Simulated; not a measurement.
System: L1₀ (CuAu-type) FePd. Method: revPBE (PAW).

Run with plane-wave cutoff 520 eV, 20×20×16 k mesh (along the axes of the cell as run), Fermi–Dirac smearing 0.05 eV, spin-polarised with parallel moments, scalar-relativistic PAW data made under PBE.

Results at a series of volumes:

| V (Å³/atom) | E − E_lowest (meV/atom) |
|---|---|
| 13.600 | 11.72 |
| 13.883 | 2.82 |
| 14.166 | 0.00 |
| 14.450 | 2.57 |
| 14.733 | 9.94 |

### Question
Estimate the bulk modulus and its pressure derivative from these points.

### Answer
V0 = 14.167 Å³/atom, B0 = 152 GPa, B′ = 4.9 (fit to the energies at full precision).

Shape and atoms are relaxed at each volume.

Note: the bulk modulus comes from volumes at which shape and atoms were relaxed.

The computed numbers hold no vibrational or temperature effects.

Cost on a shared machine: roughly 30 core-minutes.
